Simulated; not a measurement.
Take WSi$_{2}$ (space group I4/mmm, No. 139; a = 3.229 Å, c = 7.870 Å; relaxed with 0.1 eV smearing) as the base. Axes: x, y, z lie along a, b, c of the conventional cell.

The values are results of PBE, PAW, 420 eV (scalar-relativistic without spin-orbit coupling), not measurements.

For the base:

The shortest interatomic distance comes out as 2.605 Å.

It is then changed as follows: the cell is stretched by 1.00 % along x with no lateral relaxation; the atoms relax in the strained cell.

**Question.** What happens to the shortest interatomic distance, stress and energy relative to the base?

**Answer.** The shortest interatomic distance decreases by 0.0022 Å to 2.602 Å; the stress (xx, yy, zz, yz, xz, xy; compression positive) is (-4.0, -1.1, -0.9, 0.0, 0.0, 0.0) GPa; the energy increases by 1.7 meV/atom.

Whether these cells are dynamically stable was not tested. The final runs are not spin-polarised.
